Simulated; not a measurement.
# Si, response to strain

The reference is Si in the diamond structure (space group Fd-3m, No. 227; a = 5.434 Å). Axes: x, y, z lie along the cube axes.

Strains are applied to the cell and any free atomic positions relax; under biaxial strain the out-of-plane vector relaxes too.

All numbers come from DFT with PBEsol, PAW potentials and a 420 eV plane-wave cutoff, spin-orbit coupling left out, earlier PAW set.

| variant | smallest direct gap | electron mass | volume per atom | band gap |
|---|---|---|---|---|
| base | 2.52 eV | 0.93 mₑ along k, 0.19 mₑ across (off the special points) | 20.05 Å³ | 0.47 eV |
| biaxial strain −1.38 %, plane normal [001], relaxed out of plane | (withheld) | 0.92 mₑ along k, 0.19 mₑ across (off the special points) | (withheld) | (withheld) |
| isotropic strain +1.00 % | 2.51 eV | 0.93 mₑ along k, 0.19 mₑ across (off the special points) | 20.66 Å³ | 0.52 eV |
| isotropic strain +1.46 % | 2.47 eV | 0.93 mₑ along k, 0.19 mₑ across (off the special points) | 20.94 Å³ | 0.54 eV |
| uniaxial strain ε_zz = +2.99 % | 2.36 eV | 0.92 mₑ along k, 0.19 mₑ across (off the special points) | 20.65 Å³ | 0.37 eV |

Problem. Fill in the withheld entries from the trend.

Solution. 
- biaxial strain −1.38 %, plane normal [001], relaxed out of plane, smallest direct gap: 2.44 eV
- biaxial strain −1.38 %, plane normal [001], relaxed out of plane, volume per atom: 19.72 Å³
- biaxial strain −1.38 %, plane normal [001], relaxed out of plane, band gap: 0.30 eV

Effective masses come from finite differences of ±0.01 Å⁻¹. Along k means along the line from Γ to the band edge. No phonon test of stability was made. Labels are those of the standard path for the cell's own space group.
